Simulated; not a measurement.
Base system: CsPbCl₃ in the cubic perovskite structure (space group Pm-3m, No. 221; a = 5.6188 Å). Axes: x, y, z lie along the cube axes.

Level of theory: PBEsol, PAW, cutoff 420 eV, no spin-orbit coupling.

A first run, uniaxial strain ε_yy = −2.33 %, gives secant values C11 ≈ 68 GPa and C12 ≈ 8.5 GPa from its stress. A second run applies isotropic strain +1.77 %.

Problem. What does linear elasticity predict for the bulk modulus −ΔP/(ΔV/V₀) in the second run, and what does the run give?

Solution. Linear elasticity: (C11 + 2 C12)/3 = 28 GPa. The run gives 22 GPa; any difference comes from nonlinear terms at these strains and numerical noise.

Whether these cells are dynamically stable was not tested. Many cubic perovskites are stable only at high temperature; tilts and polar distortions were not tested. This is not the structure that CsPbCl3 has at room temperature and ambient pressure.
